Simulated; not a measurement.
The parent structure is CuI in the zinc blende structure (space group F-43m, No. 216; a = 5.939 Å). Axes: x, y, z lie along the cube axes.

The change: tensor shear ε_xy = +1.43 % (engineering shear γ = 0.0286); the atoms relax in the strained cell.

Computed with PBEsol (PAW; 420 eV plane waves; without spin-orbit coupling).

**Question.** Give the band edges at the high-symmetry points of the new zone, measured from its valence-band maximum.

**Answer.** 
```
point  valence edge (eV)  conduction edge (eV)
-----  -----------------  --------------------
Γ                   0.00                  1.14
X                  -1.72                  2.36
F₂                 -1.50                  2.76
Σ₀                 -1.50                  2.76
Y₀                 -1.44                  3.09
U₀                 -1.44                  3.09
R                  -0.81                  1.99
W                  -1.50                  4.53
S                  -0.79                  2.19
T                  -1.76                  2.45
```

The gap is 1.14 eV, direct at Γ.

With I present, leaving out spin-orbit coupling can change the band edges. No phonon test of stability was made. The final runs are not spin-polarised. Labels are those of the standard path for the cell's own space group.
